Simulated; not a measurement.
C vacancy + C vacancy + N on the C site + N on the C site + Ni interstitial in diamond

These are PBE, PAW (plane waves to 420 eV) values and carry that method's errors. A 3×3×3 supercell of 216 sites was used; the energies come from a 2×2×2 shifted sampling of its zone. Site at the start: a built cluster, 3.9 Å across. Finite-size correction: monopole term and site-potential alignment. Dielectric constants: PBE linear response of the host. Host gap at this level: 4.13 eV. Finite-size and sampling errors can reach tenths of an eV here. PBE underestimates the host's gap, which shifts levels and can delocalise carriers. Spin–orbit coupling is left out, and no Hubbard U is applied to the open shells. Each state is the lowest found from its start.

In all three states Ni sits midway between the two emptied carbon sites, 0.77 Å from each (a split-vacancy site), with two N and four C atoms as its nearest neighbours.

| charge | moment (μB) | point group | largest move off a lattice site (Å) | image correction with alignment (eV) |
|---|---|---|---|---|
| +1 | 1.0 | C2h | 0.10 | 0.28 |
| 0† | not spin-polarised | – | 0.10 | 0.00 |
| −1 | 1.0 | C2h | 0.15 | 0.29 |

† Not settled in this cell, so no level is given: charge 0: no spin-polarised start tried.

Point groups are those of the whole cell at tolerances of 0.03 and 0.1 Å ("near" where only the looser one holds); none is given for unsettled states.
